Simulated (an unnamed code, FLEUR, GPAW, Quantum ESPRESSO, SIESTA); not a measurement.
One structure in several programs: Ca2CdPt2 (Immm, 5 atoms in the cell)

Self-consistent single point.

```xyz
5
Lattice="-2.2248 2.9469 4.2692 2.2248 -2.9469 4.2692 2.2248 2.9469 -4.2692" Properties=species:S:1:pos:R:3 pbc="T T T"
Ca     2.2248     0.0000     2.5529
Ca     0.0000     2.9469     1.7163
Cd     0.0000     0.0000     0.0000
Pt     0.0000     1.3256     4.2692
Pt     2.2248     1.6213     0.0000
```

Shared settings, as the unnamed code writes them: kpoints.mp_grid.grid = 3 3 3; scf.occupations.method = gaussian; scf.occupations.width = 0.1 eV. Potentials and cutoffs stand in the table.

| code | model | pressure (GPa) | largest force (eV/Å) | cutoff |
|---|---|---|---|---|
| Quantum ESPRESSO | LDA (PZ), GBRV 1.5 ultrasoft (LDA) pseudopotentials | -5.59 | 0.044 | 40 Ry |
| SIESTA | LDA PW92, numerical atomic orbitals DZP, PseudoDojo LDA standard norm-conserving potentials (rewritten from UPF to PSML) | 0.88 | 0.053 | grid 400 Ry |
| GPAW | LDA (Perdew-Wang 92), GPAW PAW datasets LDA (gpaw-data 1.0.1) | -5.15 | 0.058 | 550 eV |
| unnamed code | LDA (PW92), PAW files made with PBE | -5.29 | 0.067 | default |
| FLEUR | LDA (Perdew-Zunger), all-electron FLAPW (FLEUR), scalar-relativistic valence | – | 0.078 | Kmax 4.4 1/bohr |

Size of the force on each atom (eV/Å): Sizes of forces hide their directions.

| code | Ca1 | Ca2 | Cd3 | Pt4 | Pt5 |
|---|---|---|---|---|---|
| Quantum ESPRESSO | 0.015 | 0.015 | 0.000 | 0.044 | 0.044 |
| SIESTA | 0.053 | 0.053 | 0.000 | 0.006 | 0.006 |
| GPAW | 0.009 | 0.009 | 0.000 | 0.058 | 0.058 |
| unnamed code | 0.015 | 0.015 | 0.000 | 0.067 | 0.067 |
| FLEUR | 0.015 | 0.015 | 0.000 | 0.078 | 0.078 |

A dash marks a value that a program does not give, or that is left out as unsure.

On the unnamed code's run: spin-orbit coupling is off. Spin polarisation is off.

The spread over the programs that give each value: pressure within 6.47 GPa; largest force within 0.034 eV/Å.

SIESTA uses small atom-centred bases, whose incompleteness enters pressures, forces and empty levels differently from a plane-wave cutoff. FLEUR treats all electrons, but the usual bases taken here (sphere radii, linearisation, local orbitals, empty states) were not tested for convergence, so the values are no reference for the others. The unnamed code's pressure is given at a fixed set of plane waves, as the other plane-wave codes print theirs. The same LDA comes in different parametrisations, which differ slightly. In the pressure, SIESTA (by 6.17) lies more than 1 GPa from the median of the plane-wave programs. In the sizes of the forces, SIESTA stands apart: its largest force is on Ca, while the other programs have theirs on Pt.

On the base mesh (5 5 5) the same programs gave: the unnamed code pressure -5.36 GPa; Quantum ESPRESSO pressure -5.66 GPa; GPAW pressure -5.21 GPa; SIESTA pressure 0.91 GPa.

The starting cell comes from a database of computed structures (which also holds hypothetical and non-ambient phases and stackings), without a prior relaxation at this level.

Left out of this page: CP2K (on another mesh).

Keys are those of the unnamed code.
